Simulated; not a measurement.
Band-edge transport in semiconductors and insulators: WO3 (Pm-3m) under several functionals (unnamed code without spin-orbit coupling). The PBE cell:

```yaml
crystal:
  lattice:
    - [3.82613, 0.00000, 0.00000]
    - [0.00000, 3.82613, 0.00000]
    - [0.00000, 0.00000, 3.82613]
  atoms:
    - { symbol: W, position: [0.00000, 0.00000, 0.00000] }
    - { symbol: O, position: [0.00000, 0.00000, 0.50000] }
    - { symbol: O, position: [0.50000, 0.00000, 0.00000] }
    - { symbol: O, position: [0.00000, 0.50000, 0.00000] }
```

```tsv
Functional	cell relaxed with	volume (Å³/atom)	band gap	electron conductivity mass	hole conductivity mass	Seebeck coefficient, n-type 1e19 cm⁻³
PBE	PBE	14.00	0.63 eV	0.27 mₑ	2.0 mₑ	-382 μV/K
PBEsol	PBEsol	13.71	0.58 eV	0.25 mₑ	1.96 mₑ	-377 μV/K
HSE06	PBEsol	13.71	…	…	…	…
```

Question: Given the cheaper levels, estimate the HSE06 row.

Answer: 
- HSE06, band gap: 1.70 eV
- HSE06, electron conductivity mass: 0.28 mₑ
- HSE06, hole conductivity mass: 1.84 mₑ
- HSE06, Seebeck coefficient, n-type 1e19 cm⁻³: -385 μV/K

For the band gap, PBE gives 0.63 eV and HSE06 1.70 eV: PBE lies 63 % below.

Masses are for dilute carriers at 300 K, harmonic means over directions unless an axis is named. Seebeck coefficients are for the stated density at 300 K, with one relaxation time for all states and whether or not that doping can be reached. Spin-orbit coupling is left out; it would split the W 5d states at the conduction-band edge, so it matters more for the electron values than for the holes, whose band edge is mostly O 2p.

WO3 (Pm-3m) is not the form stable at room temperature and pressure; it is a metastable, high-pressure, high- or low-temperature or hypothetical form.
